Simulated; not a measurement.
# Zn(Se,O): Zn$_{8}$O$_{3}$Se$_{5}$

A 16-atom cell of Zn(Se,O) started in the zinc blende structure, site fractions Se 0.625, O 0.375, short-range order -0.07 among the nearest mixed sites of the first mixed sublattice (0 is random, a negative value favours unlike neighbours), space group R3m at the end, an ordered arrangement that its symmetry holds.

The mixing enthalpy is taken against the end members in the zinc blende type (which need not be the stable form of ZnO), relaxed in the same cell and mesh.

Values marked by level come from PBE (plane waves to 420 eV, PAW); HSE06 (plane waves to 420 eV, PAW). Geometries and values that name no level are of the first. Scalar-relativistic, without spin–orbit coupling; PBE gaps are too small against experiment. Its k-point mesh 4×4×4, Fermi–Dirac width 0.01 eV. HSE06 ran on meshes of its own (3×3×3); its edges and gaps are taken over the mesh and over extra points off it, mostly where PBE has its edges.

The volume per atom comes out as 19.04 Å³. The Se–Zn bonds (within 1.22 times the sum of covalent radii) is 2.436 Å on average, from 2.357 to 2.498 (20), the O–Zn bonds (within 1.22 times the sum of covalent radii) comes out as 2.068 Å on average, from 2.002 to 2.100 (9; each O also has a fourth, clearly longer Zn neighbour just beyond this cutoff, which the average leaves out) and the mixing enthalpy per site of the mixed sublattice comes out as 363 meV. The departure of the mean lattice parameter from Vegard's line is +0.5 %, the PBE gap over the mesh and listed points off it is closed or nearly so and the HSE06 gap (3×3×3 mesh) comes out as 0.19 eV. The gap bowing from this cell (HSE06) comes out as 8.9 eV. Both HSE06 values are tentative: where PBE finds no clear gap, a hybrid on so coarse a mesh can open a false one, and no denser mesh was run to test it.

```xyz
16
Lattice="0.0000 5.3431 5.3431 5.3431 0.0000 5.3431 5.3382 5.3382 0.0048" Properties=species:S:1:pos:R:3 pbc="T T T"
Zn     0.1122     0.1122    -0.1122
Zn     2.5088     2.5088     0.1780
Zn     2.6806     0.3211     2.6624
Zn     5.1650     2.5088     2.8342
Zn     0.3211     2.6806     2.6624
Zn     2.5088     5.1650     2.8342
Zn     2.6806     2.6806     5.0220
Zn     5.3201     5.3201     5.3660
O      1.3856     1.3856     1.3969
Se     4.0340     4.0340     1.3091
O      3.9462     1.3856     3.9574
Se     6.7023     3.9938     3.9838
O      1.3856     3.9462     3.9574
Se     3.9938     6.7023     3.9838
Se     3.9592     3.9592     6.7269
Se     6.7023     6.7023     6.6923
```
